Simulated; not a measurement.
The reference is LiF in the rock salt structure (space group Fm-3m, No. 225; a = 4.0679 Å). Axes: x, y, z lie along the cube axes.

(Cell as relaxed with PBE.)

Levels (PAW): PBE (420 eV, no spin-orbit coupling); r2SCAN (500 eV, without spin-orbit coupling).

Each level relaxes its own structure.

| base | PBE | r2SCAN |
|---|---|---|
| volume per atom | 8.41 Å³ | 7.94 Å³ |
| lattice parameter a | 4.068 Å | 3.990 Å |
| band gap | 8.83 eV | 10.33 eV |

It is then changed as follows: uniaxial stress, 2 GPa compression along x; all other stress components relax to zero.

```json
[
 {"quantity": "shift of the gap caused by the change", "PBE": "+0.04 eV", "r2SCAN": "___"},
 {"quantity": "strain response (xx, yy, zz)", "PBE": "(−2.17, +0.69, +0.69) %", "r2SCAN": "___"},
 {"quantity": "shortest interatomic distance", "PBE": "1.990 Å", "r2SCAN": "___"}
]
```

**Question.** Given the PBE results, estimate those of r2SCAN.

**Answer.** 
- shift of the gap caused by the change, r2SCAN: +0.06 eV
- strain response (xx, yy, zz), r2SCAN: (−1.58, +0.42, +0.42) %
- shortest interatomic distance, r2SCAN: 1.963 Å

PBE's shortest interatomic distance lies 0.0264 Å above r2SCAN's (1.3 %). Neither level is exact; r2SCAN is the comparison here, not a measurement.

Beyond what the load breaks, stability against distortions was not tested.
